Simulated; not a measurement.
Carrier properties of GaP under load (space group Imm2)

Here is the system:

```yaml
crystal:
  lattice:
    - [-0.00917, 2.71687, 2.73316]
    - [2.71687, -0.00917, 2.73316]
    - [2.70770, 2.70770, 0.00000]
  atoms:
    - { symbol: Ga, position: [0.99955, 0.99955, 0.00045] }
    - { symbol: P, position: [0.25045, 0.25045, 0.24955] }
```

Computed with r2SCAN with spin-orbit coupling, rigid bands (plane waves, PAW). Condition of this run: uniaxial stress along [110] of 1 GPa (compression positive) (the target of the relaxation). Cell: cell and atoms relaxed with r2SCAN, then loaded as said.

```json
{
 "band_gap": "1.77 eV",
 "electron conductivity mass (300 K, dilute)": "0.39 (x), 0.39 (y), 0.26 (z) mₑ",
 "hole conductivity mass (300 K, dilute)": "0.40 (x), 0.40 (y), 0.48 (z) mₑ",
 "effective density of states N_c (300 K)": "2.8e19 cm⁻³",
 "effective density of states N_v (300 K)": "1.2e19 cm⁻³",
 "density_of_states_mass_electrons": "1.08 mₑ",
 "density_of_states_mass_holes": "0.61 mₑ",
 "Seebeck coefficient, n-type 1e19 cm⁻³, 300 K": "-314 μV/K",
 "Seebeck coefficient, p-type 1e19 cm⁻³, 300 K": "299 μV/K",
 "best p-type power factor at 300 K for τ = 10 fs (best axis; densities from 1e16 to 1e21 cm⁻³ tried, whether or not they can be reached)": "14.3 μW/(cm·K²) at 3e20 cm⁻³"
}
```

Rigid bands; masses and Seebeck coefficients take one relaxation time τ for all states and one kind of carrier; polarons and phonon drag are left out. The masses are given along the cube axes x, y and z. The holes' conductivity tensor also has a large xy term: under this load, holes are much lighter along the stress axis [110] than along [1-10], which the values for x and y don't show.
